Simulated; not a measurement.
# A computed series for Si: response to strain

Start from Si (space group P6_3/mmc, No. 194; a = 3.851 Å, c = 6.365 Å; a cell from a computed database, its experimental status unchecked). Axes: x lies along a and z along c of the hexagonal cell.

Strains are applied to the cell and any free atomic positions relax; under biaxial strain the out-of-plane vector relaxes too.

All numbers come from PBE, no spin-orbit coupling, earlier PAW set.

Notes on the quantities. pressure: mean of the normal stresses, compression positive.

```json
[
 {"case": "base", "pressure": "0.00 GPa", "smallest direct gap": "0.99 eV", "volume per atom": "20.44 Å³"},
 {"case": "biaxial strain −1.88 %, plane normal [001], relaxed out of plane", "pressure": "2.91 GPa", "smallest direct gap": "1.31 eV", "volume per atom": "19.81 Å³"},
 {"case": "biaxial strain −0.77 %, plane normal [001], relaxed out of plane", "pressure": "1.15 GPa", "smallest direct gap": "1.12 eV", "volume per atom": "20.18 Å³"},
 {"case": "biaxial strain +0.59 %, plane normal [001], relaxed out of plane", "pressure": "-0.85 GPa", "smallest direct gap": "0.89 eV", "volume per atom": "20.64 Å³"},
 {"case": "isotropic strain −1.06 %", "pressure": "3.04 GPa", "smallest direct gap": "1.07 eV", "volume per atom": "19.80 Å³"},
 {"case": "isotropic strain +0.92 %", "pressure": "-2.30 GPa", "smallest direct gap": "0.92 eV", "volume per atom": "21.01 Å³"},
 {"case": "isotropic strain +2.72 %", "pressure": "-6.00 GPa", "smallest direct gap": "0.78 eV", "volume per atom": "22.15 Å³"},
 {"case": "uniaxial strain ε_yy = +4.12 %", "pressure": "-3.25 GPa", "smallest direct gap": "0.45 eV", "volume per atom": "21.28 Å³"},
 {"case": "uniaxial strain ε_zz = −2.01 %", "pressure": "1.93 GPa", "smallest direct gap": "0.84 eV", "volume per atom": "20.03 Å³"},
 {"case": "uniaxial strain ε_zz = −1.86 %", "pressure": "1.78 GPa", "smallest direct gap": "0.85 eV", "volume per atom": "20.06 Å³"}
]
```

Stability against distortions was not tested. This is not the structure that Si has at room temperature and ambient pressure.
